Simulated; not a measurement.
LiAlO₂ (R-3m, No. 166, 4 atoms in the cell; start mp-8001; another space group than a measured phase of this formula) was calculated with r²SCAN (PAW).

Numerical settings: plane-wave cutoff 560 eV, 14×14×14 k mesh, Fermi–Dirac smearing 0.01 eV, scalar-relativistic PAW data made under PBE.

Cell (relaxed at this level):

```cif
data_Al3Li3O6
_chemical_formula_sum 'Li3 Al3 O6'
_space_group_name_H-M_alt 'R-3m :H'
_space_group_IT_number 166
_space_group_name_Hall '-R 3 2"'
_cell_length_a 2.79575
_cell_length_b 2.79575
_cell_length_c 14.15675
_cell_angle_alpha 90.000
_cell_angle_beta 90.000
_cell_angle_gamma 120.000
loop_
_atom_site_label
_atom_site_type_symbol
_atom_site_symmetry_multiplicity
_atom_site_Wyckoff_symbol
_atom_site_fract_x
_atom_site_fract_y
_atom_site_fract_z
_atom_site_occupancy
Li1 Li 3 a 0.00000 0.00000 0.00000 1
Al1 Al 3 b 0.00000 0.00000 0.50000 1
O1 O 6 c 0.00000 0.00000 0.23846 1
```
(The calculation used a cell of 4 atoms; values per cell refer to that cell.)

Question: Predict the band gap and bulk modulus B0.

Answer: 
band gap: 7.49 eV (on the SCF k mesh)
bulk modulus B0: 150 GPa

Note: the relaxation could not lower the start's symmetry, so the cell can be a saddle point above a distorted one; the bulk modulus is −V dP/dV from two relaxed cells at ±2 % in volume.

The computed numbers hold no vibrational or temperature effects.

Cost on a shared machine: roughly 2.1 core-minutes.

A start named mp-… is a Materials Project structure, which need not be a measured phase.

The program is an electronic-structure code.
